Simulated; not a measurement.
## The dispersion tail between sheets: SnSe2 on SnSe2

Two rigid sheets, SnSe2 (1T) above SnSe2 (1T) (upper sheet straight over the lower one, metal over metal), each with the shape of the free sheet, in a cell of 12.67 Å² and 32 Å height. The binding is the energy over the separate sheets in the same cell, negative where they attract. The registry is imposed and needn't be the lowest. Calculation: PBE with D3(BJ) dispersion (plane waves to 420 eV, PAW). All rows share a 12×12×1 k mesh and Fermi-Dirac smearing of 0.05 eV (energies taken to zero smearing), without spin polarisation or spin-orbit coupling. D is the distance between the sheets' middle planes. A pairwise dispersion term between thin sheets far apart falls as D⁻⁴, and each sheet also meets the other's periodic image at 32 Å - D, so the binding should be a line through zero in x = 10⁴·[D⁻⁴ + (32 - D)⁻⁴]. The D3 term is pairwise, without screening or many-body terms, which change the tail of real sheets.

```csv
x (Å⁻⁴),binding (meV/Å²),D (Å)
2.663,?,7.85
2.089,-6.00,8.35
1.665,-4.35,8.85
1.346,-3.23,9.35
0.917,-1.92,10.35
0.658,-1.25,11.35
```

### Question
Fit binding against x with a straight line, and predict the withheld value at x = 2.663.

### Answer
With u = x - 1.3, the rows have u = 0.7890, 0.3650, 0.0460, -0.3830, -0.6420. Means: u 0.035000, binding -3.350. About the means, the sum of products is -4.3462 and the sum of squares of u is 1.3106; the slope is their ratio. Least squares gives binding = -3.234 - 3.3162·u. Residuals (row less fit): -0.150, 0.094, 0.157, 0.044, -0.145; standard error 0.162 (degrees of freedom: 3). The line's value at x = 0 is 1.08 meV/Å², where the pure form has zero; the sheets' thickness and shorter-ranged terms bend the rows away from it. At the withheld row, u = 1.3630, so binding = -3.234 - 3.3162 × 1.3630 = -7.754 meV/Å². The calculation gives -8.42 meV/Å², 0.666 meV/Å² below the prediction (9.3 % of the range of binding in the table). The row lies outside the fitted rows, so this is an extrapolation.

Closer gaps and one wider gap were run too and aren't shown. The withheld row is the closest shown. Only series that bind by over 0.15 meV/Å² in every row, and whose fitted rows scatter about the line by under 4 % of the table's range (standard error), are tabulated.

Each row is one calculation, so residuals can be the form's limits or numerical noise.
